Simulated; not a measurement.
```xyz
16
Lattice="4.7803 0.0000 4.7803 0.0000 4.7803 4.7803 -0.0032 -4.7835 4.7835" Properties=species:S:1:pos:R:3 pbc="T T T"
Os     4.1957    -1.8029     6.5794
Os     4.1740    -1.7958    11.3589
Os     2.9820    -2.9965     8.9662
Os     2.9811     1.8055     8.9734
Os     1.7943    -0.5958     7.7662
Ru     1.7961    -0.5941     2.9842
Os     0.5944    -4.1885     5.3866
Os     0.5872     0.5910     5.3649
Si     0.7866     1.5972     3.1649
Si     0.7883     1.6066     7.9610
Si     1.5996    -1.6018     5.5638
Si     1.6154     3.1767     5.5732
Si     3.1653     0.7751    11.1756
Si     3.1725     0.7824     6.3881
Si     3.9968    -0.7906     8.7722
Si     3.9874     4.0055     8.7740
```

The mixing enthalpy is taken against the end members in the FeSi (B20) type type (which need not be the stable form of RuSi and OsSi), relaxed in the same cell and mesh.

Method: PBE (plane waves to 420 eV, PAW). Spin–orbit coupling is left out; the runs are not spin-polarised. Its k-point mesh 7×6×6, Fermi–Dirac width 0.05 eV.

Question: Give the composition and order of this alloy cell, and its volume, bond lengths and mixing enthalpy.

Answer: A 16-atom cell of (Ru,Os)Si started in the FeSi (B20) type structure, site fractions Ru 0.125, Os 0.875, short-range order -0.14 in the first shell of the mixed sites (0 is random, a negative value favours unlike neighbours), space group R3 at the end, an ordered arrangement that its symmetry holds.
```
Property                                                                                                Value
----------------------------------------------------------  -------------------------------------------------
volume per atom                                                                                      13.67 Å³
Os–Si bonds                                                      2.575 Å on average, from 2.382 to 2.795 (49)
Ru–Si bonds                                                       2.566 Å on average, from 2.377 to 2.776 (7)
mixing enthalpy per site of the mixed sublattice                                                       -6 meV
departure of the mean lattice parameter from Vegard's line  under 0.15 %, inside the noise of the relaxations
```
